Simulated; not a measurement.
Effective masses and thermopower of GaN under load (space group F-43m)

Given:

```
CELL_PARAMETERS angstrom
      0.00000     2.26581     2.26581
      2.26581     0.00000     2.26581
      2.26581     2.26581     0.00000
ATOMIC_POSITIONS crystal
  Ga 0.00000 0.00000 0.00000
  N  0.25000 0.25000 0.25000
```

These are r2SCAN with spin-orbit coupling, rigid bands (plane waves, PAW) values and carry that method's errors. Condition of this run: hydrostatic pressure of -4 GPa (compression positive) (the target of the relaxation). How the cell was made: cell and atoms relaxed with PBEsol, then loaded as said.

```yaml
band_gap: 2.02 eV
electron conductivity mass (300 K, dilute): 0.173 mₑ
hole conductivity mass (300 K, dilute): 0.97 mₑ
effective density of states N_c (300 K): 1.8e18 cm⁻³
effective density of states N_v (300 K): 1.1e20 cm⁻³
density_of_states_mass_electrons: 0.170 mₑ
density_of_states_mass_holes: 2.7 mₑ
Seebeck coefficient, n-type 1e19 cm⁻³, 300 K: -101 μV/K
best n-type power factor at 300 K for τ = 10 fs (best axis; densities from 1e16 to 1e21 cm⁻³ tried, whether or not they can be reached): 1.58 μW/(cm·K²) at 1e19 cm⁻³
Seebeck coefficient, p-type 1e19 cm⁻³, 300 K: 435 μV/K
best p-type power factor at 300 K for τ = 10 fs (best axis; densities from 1e16 to 1e21 cm⁻³ tried, whether or not they can be reached): 22 μW/(cm·K²) at 3e20 cm⁻³
```

Rigid bands; masses and Seebeck coefficients take one relaxation time τ for all states and one kind of carrier; polarons and phonon drag are left out. Geometry: cell and atoms relaxed with PBEsol.

GaN under load (space group F-43m) is not the form stable at room temperature and pressure; it is a metastable, high-pressure, high- or low-temperature or hypothetical form.
